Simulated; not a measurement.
A bare CoAl wire along [100], square section, 8 atoms a period, stretched and compressed along its axis from its relaxed period of 2.578 Å, atoms relaxed at each length.

Computed with PBE (plane waves to 420 eV, PAW). Mesh 1×1×22. No spin polarisation, so a magnetic state wasn't tested. It repeats along c; a and b span vacuum. An idealised model, cut from the bulk lattice. Symmetry and one short period hold its shape; lower forms weren't sought. Buckling under compression is shut out by symmetry and the short period. Energies are free energies at a Fermi–Dirac width of 0.05 eV, from the unstrained cell.

| strain (%) | energy (meV a period) | axial force (nN) |
|---|---|---|
| -3.0 | +78 | -3.39 |
| -1.5 | +19 | -1.59 |
| 0.0 | 0 | +0.01 |
| +1.5 | +17 | +1.40 |
| +3.0 | +66 | +2.60 |
| +6.0 | +238 | +4.45 |

The slope of the force at zero strain is 100 nN.
